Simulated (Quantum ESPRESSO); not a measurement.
Cost against accuracy: K_POINTS for a (110) slab of Mo3Si (cut from a parent of space group no. 223; 16 atoms in the cell)

Cell: a = 4.8382 Å, b = 6.8422 Å, c = 16.0511 Å, α = 90.00°, β = 90.00°, γ = 90.00°.

Level of theory: PBE, GBRV 1.5 ultrasoft (PBE) pseudopotentials (plane waves; Quantum ESPRESSO).

Base settings: ecutwfc = 40 Ry; ecutrho = 320 Ry; occupations = smearing; smearing = cold; degauss = 0.0073499 Ry; mixing_mode = local-TF; potentials = {Si: si_pbe_v1.uspp.F.UPF, Mo: mo_pbe_v1.uspp.F.UPF}; K_POINTS = automatic 4 3 1 0 0 0; tefield = true; dipfield = true.

Misses are taken against the tightest run, automatic 6 4 1 0 0 0, which need not be fully converged itself. The energy is the free energy per atom.

The count of work is k-points × plane waves × bands × iterations; it is no time, and leaves out set-up, grids and terms that scale otherwise. Core times come from one kind of shared machine and are given to one figure; runs under 30 s give none.

The starting cell has typed, rounded lattice constants, without a prior relaxation at this level. The slab is cut from that crystal, and its faces are unrelaxed. Its lattice was rescaled in the plane by a random factor within 2.5 % of one. Spin polarisation is off. In the base run, forces exceed 1 eV/Å.

```tsv
K_POINTS	energy less reference (meV/atom)	largest difference in the force on any atom (eV/Å)	count of work / reference	core time / reference (rough)
automatic 1 1 1 0 0 0	-304.49	1.597	0.078	0.3
automatic 2 2 1 0 0 0	71.32	0.529	0.30	0.5
automatic 3 2 1 0 0 0	-27.98	0.395	0.31	0.5
automatic 3 3 1 0 0 0	-26.52	0.357	0.36	0.5
automatic 4 3 1 0 0 0	9.02	0.128	0.53	0.6
automatic 5 4 1 0 0 0	-8.44	0.100	0.76	0.8
automatic 6 4 1 0 0 0	0.00	0.000	1.0	1
```

The last two settings still differ by 8.4 meV/atom, so the table cannot show that the reference is converged.

Coarsest setting among those run that, with all tighter ones, holds the energy within 20 meV/atom of the reference: automatic 4 3 1 0 0 0, off by 9.0 meV/atom; its saving against the reference is no more than about a factor of 2 in the count of work.
